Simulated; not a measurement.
Band offset of BeTe/CuBr (110) on BeTe by the potential line-up, from a (110) superlattice of 7 layers of BeTe and 7 of CuBr (both in the zinc blende type), in-plane lattice that of BeTe; the cell holds Be7Te7Cu7Br7. Offsets are the edge of CuBr less that of BeTe.

All values below come from PBE (plane waves to 420 eV, PAW). Spin–orbit coupling is left out; with elements this heavy it can move edges by tenths of an eV. Its k-point mesh 6×4×1, Fermi–Dirac width 0.01 eV.

| quantity (eV) | BeTe | CuBr |
|---|---|---|
| valence edge over the bulk's mean potential (PBE) | 0.933 | 3.749 |
| conduction edge over the same (PBE) | 2.960 | 4.181 |

In the superlattice the mean electrostatic potential energy in CuBr lies -2.583 eV against that in BeTe (PBE).

Work out the offsets and the type of alignment.

Valence: 3.749 − (0.933) + (-2.583) = +0.233 eV. Conduction: 4.181 − (2.960) + (-2.583) = -1.362 eV. In PBE the junction is type I (straddling). PBE makes the gap of CuBr far too small, though, so the conduction offset and the type of the real junction may differ.
